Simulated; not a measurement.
Base system: ZnCu2SnS4 (space group I-4, No. 82; a = 5.4683 Å, c = 10.9348 Å).

(Cell as relaxed with PBE.)

Levels (PAW): PBE (420 eV, no spin-orbit coupling); r2SCAN (500 eV, scalar-relativistic without spin-orbit coupling).

Each level relaxes its own structure.

| base | PBE | r2SCAN |
|---|---|---|
| volume per atom | 20.44 Å³ | 19.83 Å³ |
| lattice parameter a | 5.468 Å | 5.414 Å |
| band gap | zero | 0.47 eV |

One thing is altered: Hg takes the place of Cu on all its sites, then cell and atoms are relaxed.

```csv
quantity,PBE,r2SCAN
gap character,"indirect, N → X",(withheld)
shortest interatomic distance,2.380 Å,(withheld)
```

**Question.** Predict the r2SCAN column.

**Answer.** 
- gap character, r2SCAN: indirect, S₀–Γ (20 % along) → X
- shortest interatomic distance, r2SCAN: 2.350 Å

They disagree on the gap character; PBE's shortest interatomic distance lies 0.030 Å above r2SCAN's (1.3 %). Neither level is exact; r2SCAN is the comparison here, not a measurement.

Spin-orbit coupling, missing from the scalar runs, can matter with Hg. No phonon test of stability was made. As relaxed here, ZnSnHg2S4 is a hypothetical phase, not in the database extracts checked. The final runs are not spin-polarised. Gaps under 0.05 eV, about the width of the smearing, are given as zero. The zero or small gap of ZnCu2SnS4 can change with the level of theory.
